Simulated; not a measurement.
The reference is Ta in the bcc (W type) structure (space group Im-3m, No. 229; a = 3.320 Å; relaxed with 0.1 eV smearing). Axes: x, y, z lie along the cube axes.

All numbers come from PBE, scalar-relativistic without spin-orbit coupling.

Perturbation: tensile biaxial strain of 1.00 % in the plane normal to [001], as in epitaxy on a mismatched substrate; the out-of-plane cell vector and the atoms relax.

Question: What happens to the out-of-plane strain?

Answer: The out-of-plane strain amounts to -1.20 %.

Question: Estimate the effect on the energy relative to the base.

Answer: The energy rises by 2.5 meV/atom.

Stability against distortions was not tested. All final runs are without spin polarisation.
